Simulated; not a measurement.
A short convergence ladder for BiTeBr (P3m1, 3 atoms in the cell)

```
CELL_PARAMETERS angstrom
      4.29670     0.00000     0.00000
     -2.14835     3.72105     0.00000
      0.00000     0.00000     6.78735
ATOMIC_POSITIONS crystal
  Bi 0.00000 0.00000 0.01352
  Te 0.33333 0.66667 0.26093
  Br 0.66667 0.33333 0.73292
```

Base method: PBEsol, default PAW files made with PBE (plane waves).

Base settings: basis.ecutwfc = 420 eV; kpoints.mp_grid.grid = 7 7 4; hamiltonian.xc = pbesol; hamiltonian.pseudopotentials = {kind: paw} (the program's default PAW files); scf.occupations.method = fermi_dirac; scf.occupations.width = 0.01 eV.

**The width of Fermi-Dirac smearing**

The mesh stays at the base's, so the ladder's end is converged at best in this setting alone.

Only quantities that move along the ladder and can be compared are tabulated.

| scf.occupations.width | free energy less the last step's (meV/atom) | pressure (GPa) | largest difference of a force vector from the last step's (eV/Å) |
|---|---|---|---|
| 1 eV | -601.03 | 3.17 | 0.608 |
| 0.5 eV | -60.99 | 0.09 | 0.090 |
| 0.2 eV | -0.74 | -0.42 | 0.005 |
| 0.1 eV | -0.01 | -0.42 | 0.000 |
| 0.02 eV | 0.00 | -0.42 | 0.000 |

Widest scf.occupations.width that holds the pressure within 1 GPa of the last step, with all finer ones: 0.5 eV; the step before is off by 3.6 GPa.

Widest scf.occupations.width that holds the free energy within 5 meV/atom of the last step, with all finer ones: 0.2 eV; the step before is off by 61 meV/atom.

Widest scf.occupations.width that holds the forces within 0.02 eV/Å of the last step, with all finer ones: 0.2 eV; the step before is off by 0.090 eV/Å.

On the base run: the starting cell comes from a database of computed structures (which also holds hypothetical and non-ambient phases and stackings), without a prior relaxation at this level. Its lattice was rescaled by up to half a per cent. One atom was moved a little off its site on purpose. The program's pressure includes its estimate of the finite-basis (Pulay) stress.

Keys are those of the program.
